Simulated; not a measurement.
A. NaI in the rock salt structure
B. LiF (rock salt, Fm-3m)
C. GaP in the zinc blende structure
D. ZnSe in the zinc blende structure

Unless called populations, κ holds the coherence term between modes besides the Boltzmann populations.

Rank these crystals by direction-averaged lattice thermal conductivity at 300 K, highest first (the phonon Boltzmann equation with three-phonon and isotope scattering, DFT at the PBEsol level).

C (130 W/(m K)), D (22 W/(m K)), B (16 W/(m K)), A (2.4 W/(m K))

 Spin-orbit coupling is not included.

Four-phonon, boundary and defect scattering are left out; adding them would lower the computed value.

The PAW data sets were generated under PBE and serve the other functionals too.
